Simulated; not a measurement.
An unnamed-code run: Cs3Bi; the unnamed code, PBE, PAW, cutoff 420 eV, no spin-orbit coupling.

Input:

Unnamed-code input:
```yaml
crystal:
  lattice:
    - [0, 4.7555123089, 4.7555123089]
    - [4.7555123089, 0, 4.7555123089]
    - [4.7555123089, 4.7555123089, 0]
  atoms:
    - { symbol: Bi, position: [0, 0, 0] }
    - { symbol: Cs, position: [0.5, 0.5, 0.5] }
    - { symbol: Cs, position: [0.25, 0.25, 0.25] }
    - { symbol: Cs, position: [0.75, 0.75, 0.75] }
basis: { ecutwfc: 420, ecutrho_ratio: 4, xc_grid: 2, fft_grid_basis: typed }
kpoints: { mp_grid: { grid: [9, 9, 9] } }
hamiltonian:
  xc: pbe
  dispersion: none
  pseudopotentials: { kind: paw }
scf: { occupations: { method: fermi_dirac, width: 0.05 }, convergence: { dr2_threshold: 0.0000000004 } }
output: { forces: true, stress: true }
checkpoint: { write: state.ck, write_every: 1000 }
```

Output:

```
WARN dft: RAYON_NUM_THREADS=1 ignored (pool sized by the plan → 1); use --threads N
Pseudopotentials: kind: paw
Pseudopotential: Bi, paw, valence charge 15
Pseudopotential: Cs, paw, valence charge 9
Functional definition: PBE
Crystal: 4 atoms, lattice volume = 215.091 Å³
Basis set: ecut = 420 eV, 4279 PW (Γ), exchange–correlation on 90×90×90 points (8 copies of the dense FFT grid, shifted against one another)
Bands: 25, of which v1, the nominal top of the filled ones, is band 21 counted from 1 (20 counted from 0)
Symmetry: 48 space group operations
Space group: Fm-3m (ITA 225), of the structure as read, at distance tolerance 6.0e-5 Å
k-points: 35 of 729
Initial density: superposition of atomic densities (neutral atoms: chi_scale 0, normalization atom), corrected by the library's trained network
Initial wavefunctions: pseudopotential atomic-orbital guess
Eigensolver: davidson
Functional: x = pbe(κ = 0.804, μ = 0.2195149727645171), c = pbe(β = 0.06672455060314922)
SCF iter   1: F=—  HF=-29410.148665 eV  |F-HF|=—  |Δ(HF+E_count)|=         —  Δρ=1.70e-3  dr2=3.21e-2  ethr=1.77e-3  ⟨swp⟩=7.7  Hψ=4297  notcnv=0
all-band conjugate gradients solve this SCF's bands
preconditioner: auto → Resta (q_TF=auto, 2.078 Å⁻¹)
SCF iter   2: F=—  HF=-29410.144630 eV  |F-HF|=—  |Δ(HF+E_count)|=   4.03e-3  Δρ=5.93e-4  dr2=9.62e-4  ethr=7.64e-5  ⟨swp⟩=3.4  Hψ=1957  notcnv=0
SCF iter   3: F=—  HF=-29410.144490 eV  |F-HF|=—  |Δ(HF+E_count)|=   1.39e-4  Δρ=2.82e-4  dr2=2.71e-4  ethr=2.29e-6  ⟨swp⟩=2.0  Hψ=1489  notcnv=0
SCF iter   4: F=—  HF=-29410.144576 eV  |F-HF|=—  |Δ(HF+E_count)|=   8.58e-5  Δρ=7.99e-5  dr2=2.11e-5  ethr=6.46e-7  ⟨swp⟩=2.9  Hψ=1537  notcnv=0
SCF iter   5: F=—  HF=-29410.144586 eV  |F-HF|=—  |Δ(HF+E_count)|=   9.44e-6  Δρ=1.44e-5  dr2=1.02e-6  ethr=5.02e-8  ⟨swp⟩=2.0  Hψ=1353  notcnv=0
SCF iter   6: F=—  HF=-29410.144531 eV  |F-HF|=—  |Δ(HF+E_count)|=   5.41e-5  Δρ=2.37e-6  dr2=2.37e-8  ethr=2.42e-9  ⟨swp⟩=2.0  Hψ=1490  notcnv=0
SCF iter   7: F=—  HF=-29410.144531 eV  |F-HF|=—  |Δ(HF+E_count)|=   1.43e-9  Δρ=5.46e-7  dr2=8.96e-10  ethr=5.65e-11  ⟨swp⟩=2.4  Hψ=1727  notcnv=0
SCF iter   8: F=-29410.144531 eV  HF=-29410.144531 eV  |F-HF|=0.00e0  |Δ(HF+E_count)|=  2.44e-10  Δρ=1.08e-7  dr2=2.97e-11  ethr=1.00e-12  ⟨swp⟩=5.0  Hψ=3452  notcnv=0
SCF 1 converged in 8 iterations: F = -29410.144531 eV  dr2 = 2.97e-11
SCF converged after 8 iterations
Free energy (F): -29410.144531 eV
Harris-Foulkes:  -29410.144531 eV  (|F-HF|=0.00e0)
Internal energy: -29410.143907 eV  (E = F + TS)
E sigma→0 (E₀):  -29410.144219 eV
Entropy (-TS):   -0.000624 eV (-0.156 meV/atom)
Fermi energy:    5.899600 eV
--- Per-component energies (eV) ---
  E_band       = -305.525992
  E_kinetic    = 729.519579
  E_local      = -2679.724062  (includes V_loc(G=0)·N_el)
  E_nonlocal   = 648.701445
  E_hartree    = 933.956385
  E_xc         = -673.113476
  E_vxc        = -522.478898  (∫ρ·V_xc dr)
  E_paw        = -25864.311279  (= ΣΔE_a)
  E_vpaw       = -349.456134  (= ΣTr[D̂ρ^β])
  E_aug_tail   = -0.000445  (compensation charges beyond the density's cutoff)
  E_ewald      = -2505.172054
  E_smearing   = -0.000624  (= −TS)
  E_closure    = -0.000000  (closes the sum)
  Σ components = -29410.144531   (vs F -29410.144531, Δ=0.00e0)
  [band-id]    e_kinetic+e_local+e_nonlocal+2·e_hartree+e_vxc+e_vpaw+e_augmentation_tail = -305.525746   (vs E_band -305.525992, Δ=2.46e-4)
--- Forces (eV/Å), atoms counted from 1 ---
  atom   1  Bi    -0.00000000     0.00000000    -0.00000000
  atom   2  Cs     0.00000000    -0.00000000     0.00000000
  atom   3  Cs    -0.00000000     0.00000000    -0.00000000
  atom   4  Cs     0.00000000     0.00000000    -0.00000000
  max |Σ_I F_I| component: 9.25e-18 eV/Å
--- Stress (GPa, compression-positive) ---
       -0.001163       0.000000       0.000000
        0.000000      -0.001163       0.000000
       -0.000000       0.000000      -0.001163
  P = ⅓ Tr σ = -0.0012 GPa (-0.012 kbar)
  The stress holds the Pulay correction. Without it, at fixed plane waves, as pw.x and ABINIT print it: P = -0.0057 GPa
  The stress includes an estimate of the error left by incomplete SCF convergence (largest component -0.0001 GPa).
--- Band table ---
  band table: none
```

Spin-orbit coupling, missing from the scalar runs, can matter with Bi. Stability against distortions was not tested. The cell is Cs₃Bi (space group Fm-3m, No. 225; a model cell, its experimental status unchecked).
